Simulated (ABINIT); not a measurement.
ABINIT run on AgGaSe2 (I-42d, 8 atoms in the cell): self-consistent single point

Computed with PBE, norm-conserving pseudopotentials (PseudoDojo nc-sr-05 PBE standard) (plane waves; ABINIT).

This input was run:

```
# AgGaSe2, PseudoDojo nc-sr-05 PBE standard
pp_dirpath "./"
pseudos "Ga.upf, Ag.upf, Se.upf"
acell 12.8384326459 12.8384326459 12.8384326459
rprim
        -0.4344064297    0.4344064297    0.7890387238
         0.4344064297   -0.4344064297    0.7890387238
         0.4344064297    0.4344064297   -0.7890387238
natom 8
ntypat 3
znucl 31 47 34
typat 1 1 2 2 3 3 3 3
xred
         0.5000000000    0.5000000000    0.0000000000
         0.2500000000    0.7500000000    0.5000000000
         0.0000000000    0.0000000000    0.0000000000
         0.7500000000    0.2500000000    0.5000000000
         0.8750000000    0.8350000000    0.4600000000
         0.1650000000    0.6250000000    0.0400000000
         0.3750000000    0.4150000000    0.5400000000
         0.5850000000    0.1250000000    0.9600000000
ecut 86 Ry
occopt 3
tsmear 0.02 eV
nband 79
kptopt 1
ngkpt 3 3 3
nshiftk 1
shiftk 0 0 0
nstep 100
tolvrs 1.0e-10
prtwf 0
prtden 0
prtvol 1
enunit 2
```

Output, abridged:

```
 Symmetries : space group I-4 2 d (#122); Bravais tI (body-center tetrag.)

 -outvars: echo values of preprocessed input variables --------
            acell      1.2838432646E+01  1.2838432646E+01  1.2838432646E+01 Bohr
             ecut      4.30000000E+01 Hartree
           enunit           2
              ixc     -101130
         kptrlatt        3    0    0      0    3    0      0    0    3
          kptrlen      3.34625861E+01
            natom           8
            nband          79
            ngfft          80      80      80
             nkpt           6
            nstep         100
             nsym           8
           ntypat           3
           occopt           3
            rprim     -4.3440642970E-01  4.3440642970E-01  7.8903872380E-01
                       4.3440642970E-01 -4.3440642970E-01  7.8903872380E-01
                       4.3440642970E-01  4.3440642970E-01 -7.8903872380E-01
          spgroup         122
           tolvrs      1.00000000E-10
           tsmear      7.34986508E-04 Hartree
            typat      1  1  2  2  3  3  3  3
             xred      5.0000000000E-01  5.0000000000E-01  0.0000000000E+00
                       2.5000000000E-01  7.5000000000E-01  5.0000000000E-01
                       0.0000000000E+00  0.0000000000E+00  0.0000000000E+00
                       7.5000000000E-01  2.5000000000E-01  5.0000000000E-01
                       8.7500000000E-01  8.3500000000E-01  4.6000000000E-01
                       1.6500000000E-01  6.2500000000E-01  4.0000000000E-02
                       3.7500000000E-01  4.1500000000E-01  5.4000000000E-01
                       5.8500000000E-01  1.2500000000E-01  9.6000000000E-01
            znucl       31.00000   47.00000   34.00000

== DATASET  1 ==================================================================

 Real(R)+Recip(G) space primitive vectors, cartesian coordinates (Bohr,Bohr^-1):
 R(1)= -5.5770977  5.5770977 10.1300205  G(1)=  0.0000000  0.0896524  0.0493582
 R(2)=  5.5770977 -5.5770977 10.1300205  G(2)=  0.0896524  0.0000000  0.0493582
 R(3)=  5.5770977  5.5770977-10.1300205  G(3)=  0.0896524  0.0896524  0.0000000
 Unit cell volume ucvol=  1.2603374E+03 bohr^3
 Angles (23,13,12)=  1.28504940E+02  1.28504940E+02  7.58084615E+01 degrees

 getcut: wavevector=  0.0000  0.0000  0.0000  ngfft=  80  80  80
         ecut(hartree)=     43.000   => boxcut(ratio)=   2.11098

12 -101130 2 -1 1902                          pspcod,pspxc,lmax,lloc,mmax
     nproj     2     2     2

12 -101130 2 -1 1538                          pspcod,pspxc,lmax,lloc,mmax
     nproj     2     2     2

12 -101130 2 -1 1214                          pspcod,pspxc,lmax,lloc,mmax
     nproj     2     2     2

   2.84975127E+04                                ecore*ucvol(ha*bohr**3)

_setup2: Arith. and geom. avg. npw (full set) are   16974.259   16974.250

--- !BeginCycle
solver: {iscf: 7, nstep: 100, nline: 4, wfoptalg: 0, }
tolerances: {tolvrs: 1.00E-10, }
...

     iter   Etot(hartree)      deltaE(h)  residm     vres2
 ETOT  1  -942.26940334079    -9.423E+02 1.014E+00 7.405E+03
 ETOT  2  -947.09626925573    -4.827E+00 1.721E-02 1.007E+04
 ETOT  3  -947.94492292853    -8.487E-01 7.919E-02 1.079E+03
 ETOT  4  -947.99454312903    -4.962E-02 3.249E-03 5.556E+02
 ETOT  5  -948.03622267130    -4.168E-02 8.990E-04 7.207E+01
 ETOT  6  -948.04249174585    -6.269E-03 1.028E-03 5.735E-01
   [... 3 lines left out ...]
 ETOT 10  -948.04254499048    -6.028E-09 4.268E-04 7.906E-07
 ETOT 11  -948.04254499051    -3.070E-11 9.542E-05 1.012E-07
 ETOT 12  -948.04254499050     1.683E-11 2.721E-04 4.854E-09
 ETOT 13  -948.04254499052    -2.240E-11 6.590E-05 2.765E-10
 ETOT 14  -948.04254499052    -5.684E-13 1.641E-04 4.119E-11

 At SCF step   14       vres2   =  4.12E-11 < tolvrs=  1.00E-10 =>converged.

 Cartesian components of stress tensor (hartree/bohr^3)
  sigma(1 1)= -2.39289199E-04  sigma(3 2)=  0.00000000E+00
  sigma(2 2)= -2.39289199E-04  sigma(3 1)=  0.00000000E+00
  sigma(3 3)= -2.28816627E-04  sigma(2 1)=  0.00000000E+00

 ----iterations are completed or convergence reached----

 reduced coordinates (array xred) for    8 atoms
       0.500000000000      0.500000000000      0.000000000000
       0.250000000000      0.750000000000      0.500000000000
       0.000000000000      0.000000000000      0.000000000000
       0.750000000000      0.250000000000      0.500000000000
       0.875000000000      0.835000000000      0.460000000000
       0.165000000000      0.625000000000      0.040000000000
       0.375000000000      0.415000000000      0.540000000000
       0.585000000000      0.125000000000      0.960000000000
 cartesian forces (eV/Angstrom) at end:
    1     -0.00000000000000     0.00000000000000    -0.00000000000000
    2     -0.00000000000000     0.00000000000000    -0.00000000000000
    3     -0.00000000000000     0.00000000000000     0.00000000000000
    4      0.00000000000000     0.00000000000000    -0.00000000000000
    5      0.82837171675422     0.00000000000000     0.00000000000000
    6     -0.00000000000000    -0.82837171675422     0.00000000000000
    7     -0.82837171675422     0.00000000000000     0.00000000000000
    8     -0.00000000000000     0.82837171675422     0.00000000000000
 frms,max,avg= 3.3818134E-01 8.2837172E-01   0.000E+00  0.000E+00  0.000E+00 e/A
 length scales= 12.838432645900 12.838432645900 12.838432645900 bohr
              =  6.793805950228  6.793805950228  6.793805950228 angstroms
 Fermi (or HOMO) energy (hartree) =   0.17476   Average Vxc (hartree)=  -0.36979
 Eigenvalues (hartree) for nkpt=   6  k points:
 kpt#   1, nband= 79, wtk=  0.03704, kpt=  0.0000  0.0000  0.0000 (reduced coord)
  -3.17422   -3.17422   -1.83370   -1.83367   -1.83273   -1.83273   -1.83271   -1.83271
  -1.58648   -1.58648   -1.58648   -1.58648   -1.58620   -1.58620   -1.58619   -1.58619
  -1.58325   -1.58324   -1.58324   -1.58324   -1.58109   -1.58108   -1.58107   -1.58107
   [... 7 lines left out ...]
      occupation numbers for kpt#   1
   2.00000    2.00000    2.00000    2.00000    2.00000    2.00000    2.00000    2.00000
   2.00000    2.00000    2.00000    2.00000    2.00000    2.00000    2.00000    2.00000
   2.00000    2.00000    2.00000    2.00000    2.00000    2.00000    2.00000    2.00000
   [... 7 lines left out ...]
 prteigrs : prtvol=0 or 1, do not print more k-points.

 Fermi (or HOMO) energy (eV) =   4.75550   Average Vxc (eV)= -10.06239
 Eigenvalues (   eV  ) for nkpt=   6  k points:
 kpt#   1, nband= 79, wtk=  0.03704, kpt=  0.0000  0.0000  0.0000 (reduced coord)
 -86.37503  -86.37498  -49.89752  -49.89660  -49.87103  -49.87103  -49.87052  -49.87052
 -43.17043  -43.17036  -43.17032  -43.17032  -43.16281  -43.16264  -43.16242  -43.16242
 -43.08235  -43.08224  -43.08216  -43.08216  -43.02354  -43.02333  -43.02303  -43.02303
   [... 7 lines left out ...]
 prteigrs : prtvol=0 or 1, do not print more k-points.

--- !EnergyTerms
comment             : Components of total free energy in Hartree
kinetic             :  5.45719090086568E+02
hartree             :  2.94326315388445E+02
xc                  : -1.85237993822769E+02
Ewald energy        : -5.18486702208567E+02
psp_core            :  2.26110191153536E+01
local_psp           : -8.14240569875421E+02
non_local_psp       : -2.92733703674081E+02
internal            : -9.48042544990472E+02
'-kT*entropy'       : -4.66512957793829E-11
total_energy        : -9.48042544990519E+02
total_energy_eV     : -2.57975496073483E+04
band_energy         : -1.06608946407956E+02
...

-Cartesian components of stress tensor (GPa)         [Pressure=  6.9374E+00 GPa]
- sigma(1 1)= -7.04013012E+00  sigma(3 2)=  0.00000000E+00
- sigma(2 2)= -7.04013012E+00  sigma(3 1)=  0.00000000E+00
- sigma(3 3)= -6.73201646E+00  sigma(2 1)=  0.00000000E+00

 Calculation completed.
```

The run converged in 14 iterations.

The starting cell has typed, rounded lattice constants, without a prior relaxation at this level. Its lattice was rescaled by a random factor within 2.5 % of one. With a pressure of about 7 GPa the cell is away from its equilibrium volume at this level.

Cost on one core of a shared machine: roughly 9 min.
